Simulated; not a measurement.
The starting structures come from a database of crystals and need not be the phases stable at ambient conditions.

Tunnelling through a barrier is set by its complex band structure: the current falls as exp(−2κd) with the smallest κ.

```yaml
crystal:
  lattice:
    - [6.11868, 0.00000, 0.00000]
    - [3.05934, 6.77856, -0.02216]
    - [0.00000, 2.77934, 5.45101]
  atoms:
    - { symbol: Re, position: [0.75000, 0.50000, 0.25000] }
    - { symbol: Re, position: [0.00000, 0.00000, 0.00000] }
    - { symbol: H, position: [0.24431, 0.60113, 0.57008] }
    - { symbol: H, position: [0.57879, 0.10113, 0.49431] }
    - { symbol: H, position: [0.15456, 0.60113, 0.82879] }
    - { symbol: H, position: [0.32008, 0.10113, 0.40456] }
    - { symbol: H, position: [0.50569, 0.89887, 0.67992] }
    - { symbol: H, position: [0.17121, 0.39887, 0.75569] }
    - { symbol: H, position: [0.59544, 0.89887, 0.42121] }
    - { symbol: H, position: [0.42992, 0.39887, 0.84544] }
    - { symbol: N, position: [0.50000, 0.00000, 0.50000] }
    - { symbol: N, position: [0.25000, 0.50000, 0.75000] }
    - { symbol: O, position: [0.63197, 0.33521, 0.45202] }
    - { symbol: O, position: [0.96277, 0.83521, 0.88197] }
    - { symbol: O, position: [0.03282, 0.33521, 0.21277] }
    - { symbol: O, position: [0.20202, 0.83521, 0.28282] }
    - { symbol: O, position: [0.11803, 0.16479, 0.79798] }
    - { symbol: O, position: [0.78723, 0.66479, 0.36803] }
    - { symbol: O, position: [0.71718, 0.16479, 0.03723] }
    - { symbol: O, position: [0.54798, 0.66479, 0.96718] }
```

Space group of this cell: I4_1/a. The cell was relaxed by PBE-D3(BJ); by r2SCAN its mean pressure is -2.7 GPa.

Transport runs along the normal of the first two printed cell vectors, the (101) plane of the conventional cell.

No gap correction and no spin-orbit coupling; mid-gap values are interpolated between computed energies.

**Question.** State the band gap and the smallest decay constant κ at mid-gap according to the program with r2SCAN.

**Answer.** Gap 4.58 eV on a 6×6×6 mesh; κ = 0.613 1/Å, at (-0.167, 0.333) of the in-plane reciprocal vectors. At the zone centre, at the nearest computed energy, the slowest state has κ = 0.67 1/Å.
